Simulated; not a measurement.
Structure of molten Si₃₀N₄₁La (periodic cell): The frame is taken from the liquid, at a set temperature of 3300 K (mean kinetic temperature of the stretch 3483 K), run with the CHGNet potential and a short-range wall. N atoms were pushed apart under 1.9 Å during the dynamics, to hinder bonds among them. The volume is set by the preparation, not predicted. It is a model cell: composition and starting density were chosen by hand, and all elements were melted together. Levels lie close to the Fermi energy in this frame, and no moments were tried. The stretch lasted under a few ps.

```
LaN41Si30
1.0
    9.36829     0.00000     0.00000
    0.00000     9.36829     0.00000
    0.00000     0.00000     9.36829
Si N La
30 41 1
Direct
  0.19812   0.09784   0.10844
  0.85367   0.01664   0.06926
  0.17050   0.73685   0.42291
  0.32411   0.52080   0.63386
  0.51528   0.99457   0.74291
  0.81837   0.83038   0.79492
  0.66448   0.67739   0.56039
  0.45591   0.00455   0.03745
  0.59384   0.51999   0.33410
  0.00439   0.38615   0.80260
  0.67314   0.79190   0.09739
  0.23144   0.23394   0.69316
  0.06059   0.82641   0.70787
  0.87012   0.87824   0.36624
  0.66886   0.29849   0.13743
  0.28549   0.92920   0.64596
  0.42655   0.25486   0.02342
  0.07976   0.11473   0.35116
  0.55746   0.42602   0.64768
  0.11544   0.40679   0.50789
  0.40364   0.48020   0.07232
  0.27396   0.47029   0.26686
  0.10056   0.38060   0.05171
  0.80763   0.07370   0.65288
  0.82824   0.25354   0.47460
  0.35174   0.97480   0.37590
  0.34361   0.76516   0.08242
  0.84043   0.56372   0.82302
  0.55070   0.57887   0.86394
  0.06413   0.06010   0.85161
  0.19471   0.57451   0.37970
  0.03796   0.01118   0.06808
  0.75610   0.16633   0.07254
  0.66996   0.52592   0.72240
  0.95415   0.70151   0.79257
  0.10225   0.46415   0.67688
  0.49732   0.83592   0.04262
  0.76440   0.71848   0.41711
  0.18795   0.76509   0.61757
  0.89748   0.24512   0.66294
  0.53310   0.16350   0.13468
  0.32881   0.79263   0.30521
  0.86893   0.99867   0.86799
  0.29280   0.93173   0.05437
  0.64336   0.62081   0.16929
  0.38074   0.51063   0.80034
  0.09514   0.42821   0.21178
  0.68896   0.30325   0.36225
  0.14692   0.24619   0.85041
  0.90727   0.92533   0.62045
  0.88500   0.07566   0.35621
  0.43560   0.09491   0.87158
  0.25850   0.07098   0.27717
  0.24636   0.24178   0.04803
  0.61711   0.26085   0.56047
  0.80737   0.87245   0.17330
  0.03814   0.26928   0.44840
  0.50691   0.59287   0.51289
  0.45600   0.43131   0.24927
  0.89487   0.39939   0.93983
  0.41256   0.97120   0.54260
  0.23311   0.09402   0.55168
  0.57847   0.38216   0.98619
  0.79780   0.38762   0.25478
  0.65250   0.13717   0.64851
  0.63682   0.84039   0.72535
  0.71459   0.68125   0.88019
  0.09828   0.82589   0.30341
  0.17615   0.94076   0.78369
  0.27628   0.60876   0.09411
  0.34308   0.32825   0.57564
  0.88950   0.62360   0.24479
```

Level of theory: PBE, scalar-relativistic without spin-orbit coupling (plane waves to 420 eV, PAW). Sampling: the zone centre alone; Fermi-Dirac width 0.1 eV; no spin polarisation. One k-point is coarse where levels lie close to the Fermi energy, as here: forces can move by some tenths of an eV/Å on a denser mesh.

Problem. What static pressure (without the ions' kinetic part) does the frame have on this sampling and cutoff?

Solution. 13.05 GPa

Problem. What forces act on the atoms?

Solution. 
```json
[
 {"atom": "Si1", "Fx": "-2.09", "Fy": "-10.77", "Fz": "1.95"},
 {"atom": "Si2", "Fx": "0.95", "Fy": "3.38", "Fz": "-1.35"},
 {"atom": "Si3", "Fx": "5.06", "Fy": "1.60", "Fz": "3.43"},
 {"atom": "Si4", "Fx": "-2.26", "Fy": "0.24", "Fz": "-1.68"},
 {"atom": "Si5", "Fx": "2.59", "Fy": "0.15", "Fz": "-3.62"},
 {"atom": "Si6", "Fx": "-3.27", "Fy": "1.13", "Fz": "-0.82"},
 {"atom": "Si7", "Fx": "-0.88", "Fy": "2.60", "Fz": "2.64"},
 {"atom": "Si8", "Fx": "0.24", "Fy": "2.59", "Fz": "-0.61"},
 {"atom": "Si9", "Fx": "0.71", "Fy": "0.28", "Fz": "-1.78"},
 {"atom": "Si10", "Fx": "0.88", "Fy": "-5.55", "Fz": "-2.72"},
 {"atom": "Si11", "Fx": "-4.35", "Fy": "-5.32", "Fz": "-1.30"},
 {"atom": "Si12", "Fx": "1.50", "Fy": "-1.58", "Fz": "-4.34"},
 {"atom": "Si13", "Fx": "-4.99", "Fy": "0.02", "Fz": "0.61"},
 {"atom": "Si14", "Fx": "1.90", "Fy": "3.01", "Fz": "1.13"},
 {"atom": "Si15", "Fx": "2.01", "Fy": "0.56", "Fz": "1.15"},
 {"atom": "Si16", "Fx": "-2.46", "Fy": "-0.10", "Fz": "0.41"},
 {"atom": "Si17", "Fx": "0.14", "Fy": "0.65", "Fz": "-3.42"},
 {"atom": "Si18", "Fx": "-0.37", "Fy": "-0.43", "Fz": "2.68"},
 {"atom": "Si19", "Fx": "-2.85", "Fy": "-6.24", "Fz": "-4.69"},
 {"atom": "Si20", "Fx": "2.63", "Fy": "3.10", "Fz": "-0.34"},
 {"atom": "Si21", "Fx": "4.27", "Fy": "2.60", "Fz": "-3.08"},
 {"atom": "Si22", "Fx": "-1.91", "Fy": "0.24", "Fz": "-0.69"},
 {"atom": "Si23", "Fx": "0.68", "Fy": "-1.46", "Fz": "-3.84"},
 {"atom": "Si24", "Fx": "5.97", "Fy": "0.25", "Fz": "3.67"},
 {"atom": "Si25", "Fx": "1.64", "Fy": "-0.44", "Fz": "-0.26"},
 {"atom": "Si26", "Fx": "2.15", "Fy": "-4.95", "Fz": "0.17"},
 {"atom": "Si27", "Fx": "-1.98", "Fy": "2.93", "Fz": "5.03"},
 {"atom": "Si28", "Fx": "-1.15", "Fy": "-1.48", "Fz": "1.61"},
 {"atom": "Si29", "Fx": "0.13", "Fy": "-0.40", "Fz": "2.28"},
 {"atom": "Si30", "Fx": "-1.90", "Fy": "1.04", "Fz": "3.75"},
 {"atom": "N31", "Fx": "-0.83", "Fy": "-4.83", "Fz": "5.49"},
 {"atom": "N32", "Fx": "0.82", "Fy": "3.11", "Fz": "-1.38"},
 {"atom": "N33", "Fx": "3.48", "Fy": "-2.66", "Fz": "-1.25"},
 {"atom": "N34", "Fx": "4.46", "Fy": "1.77", "Fz": "-0.24"},
 {"atom": "N35", "Fx": "0.90", "Fy": "1.40", "Fz": "-0.44"},
 {"atom": "N36", "Fx": "1.01", "Fy": "1.46", "Fz": "-1.70"},
 {"atom": "N37", "Fx": "10.00", "Fy": "-1.88", "Fz": "-0.63"},
 {"atom": "N38", "Fx": "-0.71", "Fy": "1.50", "Fz": "3.16"},
 {"atom": "N39", "Fx": "3.96", "Fy": "-2.67", "Fz": "-6.66"},
 {"atom": "N40", "Fx": "-0.69", "Fy": "-0.63", "Fz": "-0.29"},
 {"atom": "N41", "Fx": "-3.67", "Fy": "-3.70", "Fz": "0.53"},
 {"atom": "N42", "Fx": "1.65", "Fy": "2.13", "Fz": "1.44"},
 {"atom": "N43", "Fx": "-0.20", "Fy": "-0.76", "Fz": "0.14"},
 {"atom": "N44", "Fx": "-3.85", "Fy": "4.19", "Fz": "-0.55"},
 {"atom": "N45", "Fx": "-0.65", "Fy": "1.07", "Fz": "1.23"},
 {"atom": "N46", "Fx": "3.47", "Fy": "0.85", "Fz": "1.17"},
 {"atom": "N47", "Fx": "0.29", "Fy": "-0.53", "Fz": "2.00"},
 {"atom": "N48", "Fx": "0.45", "Fy": "2.31", "Fz": "-1.38"},
 {"atom": "N49", "Fx": "-4.07", "Fy": "-1.27", "Fz": "-3.10"},
 {"atom": "N50", "Fx": "0.97", "Fy": "-2.55", "Fz": "-0.31"},
 {"atom": "N51", "Fx": "1.12", "Fy": "-0.91", "Fz": "1.22"},
 {"atom": "N52", "Fx": "1.09", "Fy": "1.09", "Fz": "0.65"},
 {"atom": "N53", "Fx": "-5.02", "Fy": "5.50", "Fz": "-0.87"},
 {"atom": "N54", "Fx": "1.45", "Fy": "4.37", "Fz": "0.21"},
 {"atom": "N55", "Fx": "-0.19", "Fy": "-0.26", "Fz": "3.89"},
 {"atom": "N56", "Fx": "0.22", "Fy": "0.79", "Fz": "0.20"},
 {"atom": "N57", "Fx": "-1.78", "Fy": "-1.42", "Fz": "-2.51"},
 {"atom": "N58", "Fx": "0.14", "Fy": "-2.69", "Fz": "-0.38"},
 {"atom": "N59", "Fx": "-2.71", "Fy": "0.31", "Fz": "0.89"},
 {"atom": "N60", "Fx": "0.00", "Fy": "2.07", "Fz": "0.53"},
 {"atom": "N61", "Fx": "6.91", "Fy": "-0.62", "Fz": "-1.34"},
 {"atom": "N62", "Fx": "-3.19", "Fy": "0.25", "Fz": "2.61"},
 {"atom": "N63", "Fx": "-1.16", "Fy": "1.25", "Fz": "-0.40"},
 {"atom": "N64", "Fx": "-1.74", "Fy": "0.61", "Fz": "-1.69"},
 {"atom": "N65", "Fx": "-7.01", "Fy": "-0.22", "Fz": "0.10"},
 {"atom": "N66", "Fx": "-0.60", "Fy": "1.36", "Fz": "-2.51"},
 {"atom": "N67", "Fx": "0.52", "Fy": "1.80", "Fz": "6.74"},
 {"atom": "N68", "Fx": "-7.98", "Fy": "3.54", "Fz": "-1.80"},
 {"atom": "N69", "Fx": "-2.37", "Fy": "0.98", "Fz": "4.06"},
 {"atom": "N70", "Fx": "-0.40", "Fy": "-2.88", "Fz": "-0.37"},
 {"atom": "N71", "Fx": "-0.87", "Fy": "3.49", "Fz": "0.66"},
 {"atom": "La72", "Fx": "3.75", "Fy": "-4.38", "Fz": "-3.09"}
]
```
(forces in eV/Å)
